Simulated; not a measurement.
**Response to strain in GaP**

Start from GaP in the zinc blende structure (space group F-43m, No. 216).

```yaml
crystal:
  lattice:
    - [0.00000, 2.75299, 2.75299]
    - [2.75299, 0.00000, 2.75299]
    - [2.75299, 2.75299, 0.00000]
  atoms:
    - { symbol: Ga, position: [0.00000, 0.00000, 0.00000] }
    - { symbol: P, position: [0.25000, 0.25000, 0.25000] }
```

Cartesian axes are those of the cell as printed.

Strains are applied to the cell and any free atomic positions relax; under biaxial strain the out-of-plane vector relaxes too.

Computed with PBE, spin-orbit coupling left out.

```tsv
case	band gap	shortest interatomic distance	ratio −ε⊥/ε∥	gap character
base	1.58 eV	238.4 pm	–	direct at Γ
biaxial strain −3.00 %, plane normal [001], relaxed out of plane	1.32 eV	235.7 pm	0.83	indirect, Γ → Γ–X (87 % along)
biaxial strain −2.00 %, plane normal [001], relaxed out of plane	[?]	[?]	0.83	indirect, Γ → Γ–X (87 % along)
biaxial strain −1.00 %, plane normal [001], relaxed out of plane	1.54 eV	237.5 pm	0.84	indirect, Γ → Γ–X (87 % along)
biaxial strain +0.50 %, plane normal [001], relaxed out of plane	1.50 eV	238.9 pm	–	direct at Γ
biaxial strain +1.00 %, plane normal [001], relaxed out of plane	1.42 eV	239.4 pm	0.83	direct at Γ
biaxial strain +1.50 %, plane normal [001], relaxed out of plane	1.34 eV	239.8 pm	0.84	direct at Γ
biaxial strain +2.00 %, plane normal [001], relaxed out of plane	1.26 eV	240.3 pm	0.84	direct at Γ
biaxial strain +2.50 %, plane normal [001], relaxed out of plane	1.18 eV	240.8 pm	0.85	direct at Γ
biaxial strain +3.00 %, plane normal [001], relaxed out of plane	1.11 eV	241.2 pm	0.85	direct at Γ
```

Complete the table.


- biaxial strain −2.00 %, plane normal [001], relaxed out of plane, band gap: 1.43 eV
- biaxial strain −2.00 %, plane normal [001], relaxed out of plane, shortest interatomic distance: 236.6 pm

No phonon test of stability was made. The real GaP has an indirect gap at ambient pressure; PBE orders its close-lying valleys differently. k-point labels follow each cell's own Brillouin zone.
